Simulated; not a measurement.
Consider a (110) superlattice of 7 layers of InAs and 7 of AgI (both in the zinc blende type), in-plane lattice that of AgI; the cell holds In7As7Ag7I7 (AgI held in this type, which need not be the stable form).

These are PBE (plane waves to 420 eV, PAW) values and carry that method's errors. No spin–orbit coupling; PBE gaps are too small against experiment; with elements this heavy it can move edges by tenths of an eV. Its k-point mesh 7×5×1, Fermi–Dirac width 0.01 eV.

Predict its period and gap.


| Quantity | Value |
|---|---|
| period | 31.26 Å |
| in-plane lattice vector | 4.686 Å |
| strain of bulk InAs held on this lattice, in plane and along the normal | +7.12 %, then -3.42 % |
| PBE gap of the superlattice over the mesh and listed points off it | under 0.05 eV |
